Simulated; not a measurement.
# What Re on a Ti site (arrangement A) does to BaTiO3

Consider a 20-atom supercell of BaTiO₃ (space group P4mm, No. 99; a = 3.9728 Å, c = 4.1123 Å) at its relaxed geometry.

One thing is altered: a neutral Re on a Ti site (arrangement A), atoms relaxed at fixed cell, starting from a slightly rattled geometry.

Calculations: r2SCAN, no SOC, earlier PAW set. Settings: 4×4×4 k-points, 0.01 eV Fermi–Dirac smearing.

```json
[
 {"quantity": "pressure", "base": "0.0 GPa", "changed": "0.0 GPa", "shift": "0.0 GPa"},
 {"quantity": "gap of the supercell", "base": "2.23 eV", "changed": "0.45 eV", "shift": "-1.788 eV"},
 {"quantity": "total moment of the cell", "base": "–", "changed": "3.0 μB", "shift": "–"},
 {"quantity": "largest displacement of a host atom from its site in the perfect cell", "base": "–", "changed": "0.10 Å", "shift": "–"},
 {"quantity": "shift of the substituted atom off its lattice site", "base": "–", "changed": "0.15 Å", "shift": "–"}
]
```

Final structure:

```xyz
20
Lattice="3.9728 -3.9728 -4.1123 -3.9728 3.9728 -4.1123 3.9728 3.9728 4.1123" Properties=species:S:1:pos:R:3 pbc="T T T"
Re     1.9906     1.9843    -2.3869
Ti     1.9675     2.0082     1.7839
Ti    -1.9827     2.0087    -2.2642
Ti     1.9670    -1.9880    -2.2643
Ba     0.0118     0.0152    -0.2965
Ba    -0.0130    -0.0096    -4.4088
Ba     3.9597     0.0153    -0.2952
Ba     0.0118     3.9632    -0.2977
O      1.9901     1.9848    -0.3638
O      1.9899     1.9849    -4.4636
O      1.9912    -1.9886    -4.5224
O     -1.9821     1.9836    -4.5225
O      1.9924    -0.0234    -2.3996
O     -1.9796     3.9647    -2.3940
O      1.9929     3.9520     1.7183
O      1.9923     3.9915    -2.3997
O     -0.0167     1.9822    -2.3997
O      3.9952    -1.9911    -2.3940
O      3.9982     1.9825    -2.3996
O      3.9825     1.9818     1.7183
```

The magnetic state is the one reached from the starting moments; the real material's order can differ, and small cells can't hold many antiferromagnetic ones. In so small a cell the defect repeats every few ångströms: this is an ordered compound, not a dilute defect. With Re present, leaving out spin-orbit coupling can change the band edges. A gap here joins edges of opposite spin (a spin-flip gap). Spin-polarised in the final run: Re on a Ti site; the other runs are not. The defect cell is spin-polarised and ends with 3.0 μB.
